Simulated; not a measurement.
System: rock-salt TbN. Method: r²SCAN+rVV10 (plane waves, PAW).

Run with plane-wave cutoff 500 eV, 14×14×14 k mesh, Fermi–Dirac smearing 0.05 eV, spin-polarised with parallel moments, scalar-relativistic PAW data made under PBE.

Computed at the level's own relaxed cell.

### Question
Predict the equilibrium volume per atom and equilibrium lattice constant a.

### Answer

- equilibrium volume per atom = 14.49 Å³/atom
- equilibrium lattice constant a = 4.876 Å

Measured, for comparison: equilibrium volume per atom 14.90 Å³/atom (temperature not stated, no zero-point or thermal correction; as tabulated in Natali et al. (2013), arXiv:1208.2410). Computed (rounded) less measured: equilibrium volume per atom -2.8 %.

Note: the magnetic order was assumed, not searched for or taken from measurement; the 4f shell is treated without U or exact exchange, so its levels and filling can be wrong.

Spin–orbit coupling is not included.

Static lattice: no zero-point or thermal effects.

Cost on a shared machine: about 2.0 core-minutes (a rough figure).
